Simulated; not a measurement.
Output of an unnamed-code run (abridged):

```
WARN basis.ecutwfc = 420 eV, the default
Pseudopotentials: kind: paw
Pseudopotential: Fe, paw, valence charge 16
Pseudopotential: Te, paw, valence charge 16
Crystal: 4 atoms, lattice volume = 367.059 Å³
Basis set: ecut = 420 eV, 7137 PW (Γ), exchange–correlation on 64×64×240 points (8 copies of the dense FFT grid, shifted against one another)
Bands: 44, of which v1, the nominal top of the filled ones, is band 32 counted from 1 (31 counted from 0)
Symmetry: 1 space group operations
Space group: P1 (ITA 1), of the structure as read, at distance tolerance 7.2e-5 Å
Magnetic group: BNS 1.1 (UNI 1), of the structure as read, at distance tolerance 7.2e-5 Å
k-points: 13 of 25 (time reversal used)
Initial density: superposition of atomic densities (neutral atoms: chi_scale 0, normalization atom)
Starting moments: Σ|m| = 8 μB on 2 of 4 sites
Initial wavefunctions: pseudopotential atomic-orbital guess
Eigensolver: davidson
Functional: x = pbe(κ = 0.804, μ = 0.2195149727645171), c = pbe(β = 0.06672455060314922)
SCF iter   1: F=—  HF=-22915.064858 eV  |F-HF|=—  |Δ(HF+E_count)|=         —  Δρ=3.04e-2 (↑9.24e-3 ↓3.04e-2)  dr2=3.99e0  dr2_m=1.10e0  M=6.245 μB ∫|m|=6.550 μB  β_m=0.30  ethr=3.10e-3  ⟨swp⟩=12.0  Hψ=5729  notcnv=0
Mixer restart at iter 1: flushing history
all-band conjugate gradients solve this SCF's bands
preconditioner: auto → LDOS
spin=Collinear: LDOS preconditioning applied to the charge; magnetization (m = ρ↑ − ρ↓) channel mixes plain (no charge-response kernel on spin).
SCF iter   2: F=—  HF=-22915.584692 eV  |F-HF|=—  |Δ(HF+E_count)|=   5.20e-1  Δρ=1.82e-2 (↑1.10e-2 ↓1.82e-2)  dr2=1.10e0  dr2_m=6.34e-1  M=6.320 μB ∫|m|=6.699 μB  β_m=0.51  ethr=3.10e-3  ⟨swp⟩=2.2  Hψ=1786  notcnv=0  defer=107
SCF iter   3: F=—  HF=-22916.352643 eV  |F-HF|=—  |Δ(HF+E_count)|=   7.68e-1  Δρ=8.85e-3 (↑8.21e-3 ↓8.85e-3)  dr2=5.05e-2  dr2_m=2.19e-1  M=6.162 μB ∫|m|=6.627 μB  β_m=0.76  ethr=1.72e-3  ⟨swp⟩=3.1  Hψ=1770  notcnv=0  defer=106
   [... lines left out ...]
SCF iter  27: F=—  HF=-22916.694189 eV  |F-HF|=—  |Δ(HF+E_count)|=   1.16e-5  S|Δr|=    0.00e0  Δρ=1.84e-5 (↑1.84e-5 ↓1.59e-5)  dr2=1.13e-6  dr2_m=5.24e-7  M=-0.082 μB ∫|m|=6.475 μB  β_m=0.80  ethr=4.25e-9  ⟨swp⟩=2.1  Hψ=1872  notcnv=0  defer=132
SCF iter  28: F=—  HF=-22916.694193 eV  |F-HF|=—  |Δ(HF+E_count)|=   3.97e-6  S|Δr|=    0.00e0  Δρ=1.13e-5 (↑1.13e-5 ↓1.13e-5)  dr2=1.30e-6  dr2_m=1.07e-7  M=-0.082 μB ∫|m|=6.475 μB  β_m=0.71  ethr=1.77e-9  ⟨swp⟩=2.0  Hψ=1865  notcnv=0  defer=132
SCF iter  29: F=—  HF=-22916.694193 eV  |F-HF|=—  |Δ(HF+E_count)|=   2.58e-7  S|Δr|=    0.00e0  Δρ=8.22e-6 (↑8.22e-6 ↓4.15e-6)  dr2=6.37e-7  dr2_m=3.15e-8  M=-0.082 μB ∫|m|=6.475 μB  β_m=0.67  ethr=1.77e-9  ⟨swp⟩=2.0  Hψ=1780  notcnv=0  defer=132
SCF iter  30: F=-22916.694193 eV  HF=-22916.694193 eV  |F-HF|=1.15e-8  |Δ(HF+E_count)|=   4.90e-9  S|Δr|=    0.00e0  Δρ=1.87e-6 (↑1.87e-6 ↓1.40e-6)  dr2=1.07e-8  dr2_m=5.20e-9  M=-0.082 μB ∫|m|=6.475 μB  ethr=1.56e-10  ⟨swp⟩=13.2  Hψ=5917  notcnv=0
SCF 1 converged in 30 iterations: F = -22916.694193 eV  dr2 = 1.07e-8
WARN: the starting moments were not kept: 1 of 2 ended reversed and 1 kept their direction, counting a site from 0.1 μB …
Stability not checked (fill_not_monotonic)
SCF converged after 30 iterations
Magnetization: -0.0823 μB (31.9588 up, 32.0412 down)
Absolute magnetization: 6.4826 μB (∫|ρ↑−ρ↓|, with the PAW one-centre terms)
Spin contamination: 3.0839 ħ² per cell (⟨S²⟩ above its minimum at these occupations)
Per-site moments (μB) at R_I (Å): [(2.732918096484648, 1.0678953293091618), (-2.855970843822339, 1.1418222624392562), (-0.0013617767246006318, 1.0678953293091618), (0.0018009495739061338, 1.1061788885102888)]
Free energy (F): -22916.694193 eV
Harris-Foulkes:  -22916.694193 eV  (|F-HF|=1.15e-8)
Internal energy: -22916.712975 eV  (E = F + TS)
E sigma→0 (E₀):  -22916.700454 eV
Entropy (-TS):   0.018781 eV (4.695 meV/atom)
Fermi energy:    0.615371 eV
Step filling:    the computed levels leave a gap of 0.0542 eV = 0.4 smearing widths
--- Per-component energies (eV) ---
  E_band       = -1798.872683
  E_kinetic    = 1054.415294
  E_local      = -36657.711464  (includes V_loc(G=0)·N_el)
  E_nonlocal   = -160.743060
  E_hartree    = 17923.367960
   [... lines left out ...]
  max |Σ_I F_I| component: 1.98e-5 eV/Å
--- Stress (GPa, compression-positive) ---
        0.175949      -0.025123      -0.169268
       -0.025125       0.161208      -0.119689
       -0.169300      -0.119674      -2.101827
  P = ⅓ Tr σ = -0.5882 GPa (-5.882 kbar)
  The stress holds the Pulay correction. Without it, at fixed plane waves, as pw.x and ABINIT print it: P = -0.5999 GPa
--- Band table (eV; the first three rows and the last of 26) ---
  k-point 0 ↑: bands = ["-87.7392", "-84.6286", "-53.8961", "-53.8627", "-53.7637", "-50.8256", "-50.8071", "-50.7302", "-36.8437", "-36.8274", "-36.8045", "-36.7788", "-36.7481", "-36.7441", "-36.7335", "-36.7277", "-36.7211", "-36.6980", [...]
  k-point 1 ↑: bands = ["-87.7392", "-84.6286", "-53.8961", "-53.8627", "-53.7637", "-50.8256", "-50.8071", "-50.7301", "-36.8377", "-36.8250", "-36.8066", "-36.7851", "-36.7478", "-36.7435", "-36.7343", "-36.7280", "-36.7190", "-36.7001", [...]
  k-point 2 ↑: bands = ["-87.7392", "-84.6286", "-53.8961", "-53.8628", "-53.7637", "-50.8256", "-50.8072", "-50.7301", "-36.8227", "-36.8181", "-36.8123", "-36.8011", "-36.7472", "-36.7421", "-36.7359", "-36.7286", "-36.7135", "-36.7054", [...]
  k-point 12 ↓: bands = ["-87.7470", "-84.6985", "-53.9385", "-53.8981", "-53.7045", "-50.8929", "-50.8680", "-50.8148", "-36.8227", "-36.8188", "-36.8116", "-36.8016", "-36.7509", "-36.7425", "-36.7345", "-36.7263", "-36.7123", "-36.7053", [...]
```

The structure:

```xyz
4
Lattice="4.6756 0.0000 0.0000 0.0000 4.6756 0.0000 0.0000 0.0000 16.7903" Properties=species:S:1:pos:R:3 pbc="T T T"
Fe     2.4182     0.0935     9.8703
Fe     0.0174     2.2826     6.8793
Te    -0.0994    -0.0257     8.4454
Te     2.3394     2.3253     8.3856
```
Moments meant for the start (each program seeds them in its own way; μB, in the order of the atoms Fe Fe Te Te): 4.0 4.0 0.0 0.0.

**Question.** Write an input that gives this output.

**Answer.** Other spellings and defaults could give the same log, and not every line can be read from it. The input that was run (DFT, PBE, plane waves, default PAW files):

Unnamed-code input:
```yaml
# FeTe
crystal:
  lattice:
    - [4.675614, 0.000000, 0.000000]
    - [0.000000, 4.675614, 0.000000]
    - [0.000000, 0.000000, 16.790283]
  atoms:
    - { symbol: Fe, position: [0.517186, 0.020004, 0.587858], spin: 4.0 }
    - { symbol: Fe, position: [0.003731, 0.488183, 0.409718], spin: 4.0 }
    - { symbol: Te, position: [-0.021249, -0.005506, 0.502991] }
    - { symbol: Te, position: [0.500332, 0.497320, 0.499432] }
kpoints:
  mp_grid: { grid: [5, 5, 1] }
hamiltonian:
  xc: pbe
  pseudopotentials: { kind: paw }
magnetization:
  spin_polarized: true
scf:
  occupations: { method: cold, width: 0.136 eV }
output:
  forces: true
  eigenvalues: true
  stress: true
```

The starting cell was generated: these elements placed on a structure prototype, without a prior relaxation; it need not be a known phase or ordering of this composition. Its atoms were displaced at random. Spin-orbit coupling is off. The magnetic order is the one reached from the typed start; others were not searched systematically. The program warned that a starting moment was not kept. Forces in this geometry exceed 1 eV/Å.

The unnamed code is an electronic-structure program.
